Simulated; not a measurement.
# A computed series for Lu: response to strain

Base system: Lu in the hcp (Mg type) structure (space group P6_3/mmc, No. 194; a = 3.4432 Å, c = 5.3669 Å; relaxed with 0.1 eV smearing).

Strains are applied to the cell and any free atomic positions relax.

Computed with PBEsol, PAW, 420 eV (spin-orbit coupling left out).

Notes on the quantities. pressure: mean of the normal stresses, compression positive; energy relative to the base: free energy F.

```csv
change,pressure,energy relative to the base,shortest interatomic distance
base,0.0 GPa,0 meV/atom,334.0 pm
isotropic strain −2.50 %,4.3 GPa,+25 meV/atom,325.6 pm
isotropic strain −2.00 %,3.3 GPa,+16 meV/atom,327.3 pm
isotropic strain −1.50 %,2.4 GPa,+8.9 meV/atom,328.9 pm
isotropic strain −1.00 %,1.6 GPa,+3.9 meV/atom,330.6 pm
isotropic strain +0.50 %,-0.7 GPa,+0.9 meV/atom,335.6 pm
isotropic strain +1.00 %,-1.4 GPa,+3.7 meV/atom,337.3 pm
isotropic strain +1.50 %,-2.0 GPa,+8.3 meV/atom,339.0 pm
isotropic strain +2.50 %,-3.2 GPa,+23 meV/atom,342.3 pm
isotropic strain +3.00 %,-3.8 GPa,+32 meV/atom,344.0 pm
```

Whether these cells are dynamically stable was not tested.
